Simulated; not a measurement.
Effect of biaxial strain −1.67 %, plane normal [111], relaxed out of plane on AlN

Start from AlN in the zinc blende structure (space group F-43m, No. 216; a = 4.403 Å). Axes: x, y, z lie along the cube axes.

Modification: compressive biaxial strain of 1.67 % in the plane normal to [111], as in epitaxy on a mismatched substrate; the out-of-plane cell vector and the atoms relax.

Level of theory: PBE, scalar-relativistic without spin-orbit coupling. k-mesh 13×13×13 (Γ-centred); smearing 0.05 eV (Fermi–Dirac).

```json
[
 {"quantity": "volume per atom", "base": "10.67 Å³", "changed": "10.38 Å³", "shift": "-0.29 Å³"},
 {"quantity": "shortest interatomic distance", "base": "3.603 bohr", "changed": "3.562 bohr", "shift": "-0.041 bohr"},
 {"quantity": "energy relative to the base (free energy F)", "base": "0 meV/atom", "changed": "+9.2 meV/atom", "shift": "+9.2 meV/atom"},
 {"quantity": "pressure (mean of the normal stresses, compression positive)", "base": "0.00 GPa", "changed": "5.67 GPa", "shift": "+5.67 GPa"},
 {"quantity": "band gap", "base": "3.31 eV", "changed": "3.25 eV", "shift": "-0.06 eV"},
 {"quantity": "gap character", "base": "–", "changed": "indirect, Γ → F", "shift": "–"},
 {"quantity": "smallest direct gap", "base": "3.98 eV", "changed": "4.13 eV", "shift": "+0.158 eV"},
 {"quantity": "valence-band top at Γ (three highest levels, from the VBM)", "base": "0.00, 0.00, 0.00 eV", "changed": "0.00, 0.00, -0.20 eV", "shift": "–"},
 {"quantity": "valley order (the lowest conduction-band minima on the path, energy above the VBM, named in the base's zone)", "base": "X along ⟨100⟩ 3.31 eV; Γ 3.98 eV", "changed": "X along [100] 3.25 eV; Γ 4.13 eV", "shift": "–"},
 {"quantity": "out-of-plane strain", "base": "–", "changed": "+0.59 %", "shift": "–"},
 {"quantity": "ratio −ε⊥/ε∥", "base": "–", "changed": "0.35", "shift": "–"}
]
```

Whether these cells are dynamically stable was not tested. This is not the structure that AlN has at room temperature and ambient pressure. k-point labels follow each cell's own Brillouin zone.
